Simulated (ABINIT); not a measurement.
A self-consistent single point of LiMg (P-6m2, 2 atoms in the cell) with ABINIT

Method: PBEsol, norm-conserving pseudopotentials (PseudoDojo nc-sr-04 PBEsol standard) (plane waves; ABINIT 10.0.3).

Input:

```
# LiMg, PseudoDojo nc-sr-04 PBEsol standard
pp_dirpath "./"
pseudos "Li.upf, Mg.upf"
acell 3.1085000187 3.1085000187 5.0254700000 Angstrom
rprim
         1.0000000000   -0.0000000014    0.0000000000
        -0.4999999988    0.8660254045    0.0000000000
         0.0000000000    0.0000000000    1.0000000000
natom 2
ntypat 2
znucl 3 12
typat 1 2
xcart
         0.0000000000    0.0000000000    0.0000000000
         1.5542500106    0.8973466591    2.5127350000
      Angstrom
ecut 1143 eV
occopt 7
tsmear 0.00999582
nband 12
kptopt 1
ngkpt 12 12 7
nshiftk 1
shiftk 0 0 0
nstep 100
toldfe 1.0e-09
prtwf 0
prtden 0
enunit 1
```

The program printed (abridged):

```
 Symmetries : space group P-6 m 2 (#187); Bravais hP (primitive hexag.)

 -outvars: echo values of preprocessed input variables --------
            acell      5.8742137194E+00  5.8742137194E+00  9.4967619890E+00 Bohr
             ecut      4.20044789E+01 Hartree
           enunit           1
              ixc     -116133
         kptrlatt       12    0    0      0   12    0      0    0    7
          kptrlen      6.64773339E+01
            natom           2
            nband          12
            ngfft          36      36      60
             nkpt          76
            nstep         100
             nsym          12
           ntypat           2
           occopt           7
            rprim      1.0000000000E+00 -1.4000000000E-09  0.0000000000E+00
                      -4.9999999880E-01  8.6602540450E-01  0.0000000000E+00
                       0.0000000000E+00  0.0000000000E+00  1.0000000000E+00
          spgroup         187
           toldfe      1.00000000E-09 Hartree
           tsmear      9.99582000E-03 Hartree
            typat      1  2
             xred      0.0000000000E+00  0.0000000000E+00  0.0000000000E+00
                       6.6666666667E-01  3.3333333333E-01  5.0000000000E-01
            znucl        3.00000   12.00000

== DATASET  1 ==================================================================

 Real(R)+Recip(G) space primitive vectors, cartesian coordinates (Bohr,Bohr^-1):
 R(1)=  5.8742137 -0.0000000  0.0000000  G(1)=  0.1702355  0.0982855  0.0000000
 R(2)= -2.9371069  5.0872183  0.0000000  G(2)=  0.0000000  0.1965711  0.0000000
 R(3)=  0.0000000  0.0000000  9.4967620  G(3)=  0.0000000  0.0000000  0.1052990
 Unit cell volume ucvol=  2.8379561E+02 bohr^3
 Angles (23,13,12)=  9.00000000E+01  9.00000000E+01  1.20000000E+02 degrees

 getcut: wavevector=  0.0000  0.0000  0.0000  ngfft=  36  36  60
         ecut(hartree)=     42.004   => boxcut(ratio)=   2.10058

12 -116133 1 -1 1944                          pspcod,pspxc,lmax,lloc,mmax
     nproj     2     2

12 -116133 1 -1 1510                          pspcod,pspxc,lmax,lloc,mmax
     nproj     2     2

   1.53273202E+02                                ecore*ucvol(ha*bohr**3)

_setup2: Arith. and geom. avg. npw (full set) are    3690.227    3690.211

--- !BeginCycle
solver: {iscf: 7, nstep: 100, nline: 4, wfoptalg: 0, }
tolerances: {toldfe: 1.00E-09, }
...

     iter   Etot(hartree)      deltaE(h)  residm     vres2
 ETOT  1  -66.438678761755    -6.644E+01 7.422E-02 1.011E+02
 ETOT  2  -66.462563269209    -2.388E-02 3.196E-03 1.693E+00
 ETOT  3  -66.462647645622    -8.438E-05 4.716E-04 5.490E-02
 ETOT  4  -66.462651473741    -3.828E-06 5.565E-04 6.375E-03
 ETOT  5  -66.462652563592    -1.090E-06 3.593E-04 9.566E-05
 ETOT  6  -66.462652574378    -1.079E-08 3.283E-04 9.574E-07
 ETOT  7  -66.462652574437    -5.915E-11 8.581E-05 1.327E-08
 ETOT  8  -66.462652574436     1.009E-12 5.954E-05 3.856E-10

 At SCF step    8, etot is converged :
  for the second time, diff in etot=  1.009E-12 < toldfe=  1.000E-09

 Cartesian components of stress tensor (hartree/bohr^3)
  sigma(1 1)= -7.24396590E-07  sigma(3 2)=  0.00000000E+00
  sigma(2 2)= -7.24396659E-07  sigma(3 1)=  0.00000000E+00
  sigma(3 3)= -4.49602532E-07  sigma(2 1)=  2.73162449E-14

 ----iterations are completed or convergence reached----

 reduced coordinates (array xred) for    2 atoms
       0.000000000000      0.000000000000      0.000000000000
       0.666666666667      0.333333333333      0.500000000000
 cartesian forces (eV/Angstrom) at end:
    1     -0.00000000000000    -0.00000000000000    -0.00000000000000
    2      0.00000000000000     0.00000000000000    -0.00000000000000
 frms,max,avg= 9.8212699E-29 1.4731905E-28   0.000E+00  0.000E+00  0.000E+00 e/A
 length scales=  5.874213719413  5.874213719413  9.496761989033 bohr
              =  3.108500018700  3.108500018700  5.025470000000 angstroms
 Fermi (or HOMO) energy (eV) =   2.31161   Average Vxc (eV)=  -8.01654
 Eigenvalues (   eV  ) for nkpt=  76  k points:
 kpt#   1, nband= 12, wtk=  0.00099, kpt=  0.0000  0.0000  0.0000 (reduced coord)
 -73.24927  -43.46630  -40.22147  -40.19553  -40.19553   -3.39843    1.51196    3.51374
  13.92218   13.92218   15.69124   15.69124
 prteigrs : prtvol=0 or 1, do not print more k-points.

--- !EnergyTerms
comment             : Components of total free energy in Hartree
kinetic             :  3.90633082133215E+01
hartree             :  2.63987101456619E+01
xc                  : -9.40361030147865E+00
Ewald energy        : -2.60309502642335E+01
psp_core            :  5.40083063758924E-01
local_psp           : -7.43893977585524E+01
non_local_psp       : -2.26393992745726E+01
internal            : -6.64612561760950E+01
'-kT*entropy'       : -1.39639834140198E-03
total_energy        : -6.64626525744364E+01
total_energy_eV     : -1.80854075155681E+03
band_energy         : -1.74327968247940E+01
...

-Cartesian components of stress tensor (GPa)         [Pressure=  1.8618E-02 GPa]
- sigma(1 1)= -2.13124799E-02  sigma(3 2)=  0.00000000E+00
- sigma(2 2)= -2.13124819E-02  sigma(3 1)=  0.00000000E+00
- sigma(3 3)= -1.32277609E-02  sigma(2 1)=  8.03671537E-10

 Calculation completed.
```

The run converged in 8 iterations.

The starting cell comes from a database of computed structures (which also holds hypothetical and non-ambient phases and stackings), without a prior relaxation at this level.

Cost on one core of a shared machine: roughly 2 min.
